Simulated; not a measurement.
Consider InSe in the beta-GaS type structure (space group P6_3/mmc, No. 194; a = 3.953 Å, c = 16.309 Å; layered, stacked along the Cartesian z axis).

Level of theory: plane-wave PAW DFT at the PBEsol-D3(BJ) level (unnamed code 420 eV), no spin-orbit coupling, earlier PAW set.

Before the change:

Lattice parameter a: 7.470 bohr

The change: every In is replaced by Sb, then cell and atoms are relaxed.

Q: How does this affect the lattice parameter a?

A: The lattice parameter a drops by 0.793 bohr (7.470 bohr → 6.677 bohr).

Whether these cells are dynamically stable was not tested. As relaxed here, SbSe is a hypothetical phase, not in the database extracts checked. The final runs are not spin-polarised. SbSe was relaxed with its symmetry held and kept the space group P6_3/mmc, but its cell changed shape markedly: a shrank while c grew to 18.499 Å, and Se atoms of neighbouring layers closed in to 3.13 Å. The drop in a thus goes with a change of bonding, not only of atomic size.
